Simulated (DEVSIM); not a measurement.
Structure: Ti/ZrO2/p-Si capacitor, at 300 K.

```
layer (left to right)  material  thickness (nm)  Na (cm⁻³)
---------------------  --------  --------------  ---------
1                          ZrO2            3.20          -
2                            Si            2300     6.5e16
```

Metal gate on the left, work function 4.33 eV. Fixed charge at the semiconductor interface 0 cm⁻² (in units of +e); no interface traps.

This is a model device: material constants are rounded textbook-type values typed into the input, and sizes, dopings and lifetimes were drawn at random. Values at 300 K.

```
parameter      ZrO2       Si
-------------  ----  -------
gap (eV)        5.7    1.124
affinity (eV)   2.6     4.05
permittivity     25     11.7
Nc (cm⁻³)         -  2.86e19
Nv (cm⁻³)         -   3.1e19
```

Simulated with DEVSIM: 1D Poisson equation in equilibrium, Boltzmann statistics, complete ionisation; no quantum confinement or tunnelling. Metal contacts follow the ideal Schottky-Mott rule: no Fermi-level pinning, no interface dipoles.

Tabulate band edges, carrier densities and field at -0.2 V on the gate.

Energies count from the Fermi level of the right contact; mesh points crowd at the junctions.

```tsv
x (μm)	Ec (eV)	Ev (eV)	n (cm⁻³)	p (cm⁻³)	field (V/cm)
0.000	1.930	-3.770	< 1e2	< 1e2	44000
0.0009165	1.934	-3.766	< 1e2	< 1e2	44000
0.001964	1.939	-3.761	< 1e2	< 1e2	44000
0.002891	1.943	-3.757	< 1e2	< 1e2	44000
0.004325	0.505	-0.619	9.5e10	1.2e9	93000
0.006694	0.527	-0.597	4.1e10	2.9e9	91000
0.01152	0.569	-0.555	7.8e9	1.5e10	86000
0.02569	0.681	-0.443	1.0e8	1.1e12	72000
0.05021	0.828	-0.296	360000	3.3e14	47000
0.1001	0.951	-0.173	3000	3.9e16	7600
0.2018	0.965	-0.159	1800	6.5e16	16
0.5005	0.965	-0.159	1800	6.5e16	≈ 0
1.017	0.965	-0.159	1800	6.5e16	≈ 0
1.657	0.965	-0.159	1800	6.5e16	≈ 0
2.054	0.965	-0.159	1800	6.5e16	≈ 0
2.177	0.965	-0.159	1800	6.5e16	≈ 0
2.242	0.965	-0.159	1800	6.5e16	≈ 0
2.274	0.965	-0.159	1800	6.5e16	≈ 0
2.292	0.965	-0.159	1800	6.5e16	≈ 0
2.299	0.965	-0.159	1800	6.5e16	≈ 0
2.301	0.965	-0.159	1800	6.5e16	≈ 0
2.303	0.965	-0.159	1800	6.5e16	≈ 0
```
